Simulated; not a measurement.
GaSe (P-6m2, No. 187)

All values below come from HSE06 (plane waves, PAW).

Numerical settings: plane-wave cutoff 460 eV, 9×9×2 k mesh (along the axes of the cell as run), Fermi–Dirac smearing 0.01 eV, scalar-relativistic PAW data made under PBE.

Cell (relaxed with PBEsol):

```
GaSe
1.0
    3.74687     0.00000     0.00000
   -1.87343     3.24488     0.00000
    0.00000     0.00000    16.34030
Ga Se
4 4
Direct
  0.00000   0.00000   0.07443
  0.00000   0.00000   0.92557
  0.66667   0.33333   0.42557
  0.66667   0.33333   0.57443
  0.66667   0.33333   0.85385
  0.66667   0.33333   0.14615
  0.33333   0.66667   0.64616
  0.33333   0.66667   0.35384
```

```json
{
 "band_gap": "2.03 eV (on the SCF k mesh)"
}
```

Note: the cell comes from a level without a dispersion term, which matters for the spacing of layers, chains or molecules; cell and atoms aren't relaxed at this level (largest force component 0.19 eV/Å, pressure 1.0 GPa); the cell has widely spaced layers and the level no dispersion term, so their spacing and the moduli can rest on weak binding.

Spin–orbit coupling is not included.

The computed numbers hold no vibrational or temperature effects.
